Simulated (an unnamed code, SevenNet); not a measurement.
How the lattice parameter c of MgCO3 (R-3c, No. 167) moves with the method

No measured value is used here.

```csv
level (code),value (Å)
SevenNet-l3i5,15.171
LDA (unnamed code),14.593
PBE (unnamed code),15.228
PBE-D3(BJ) (unnamed code),15.022
HSE06 (unnamed code),15.066
```

Cutoffs and k meshes differ between the levels. The unnamed code's density-functional and Hartree–Fock values are scalar-relativistic unless marked +SOC, with PAW data made under PBE.

Machine-learned potentials (SevenNet-l3i5) are trained on DFT data: a solid inside that data is no test of them.

The unnamed code is an electronic-structure program.
